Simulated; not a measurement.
Consider SnO (space group P4/nmm, No. 129; layered, stacked along the Cartesian z axis).

```
CELL_PARAMETERS angstrom
      3.77006     0.00000     0.00000
      0.00000     3.77006     0.00000
      0.00000     0.00000     4.55984
ATOMIC_POSITIONS crystal
  Sn 0.50000 0.00000 0.74652
  Sn 0.00000 0.50000 0.25348
  O  0.50000 0.50000 0.00000
  O  0.00000 0.00000 0.00000
```

Method: PBEsol-D3(BJ), without spin-orbit coupling.

Base values:

- Lattice parameter a = 377.0 pm
- c/a ratio = 1.209

The change: a hydrostatic pressure of 0.7 GPa.

Problem. What does the calculation give for the lattice parameter a after the change?

Solution. The lattice parameter a decreases by 1.1 pm, from 377.0 pm to 375.9 pm.

Problem. Predict the new c/a ratio.

Solution. The c/a ratio decreases by 0.0075 to 1.202.

Load acts through the strain it causes; cell and atoms are relaxed under it. Stability against distortions was not tested. All final runs are without spin polarisation.
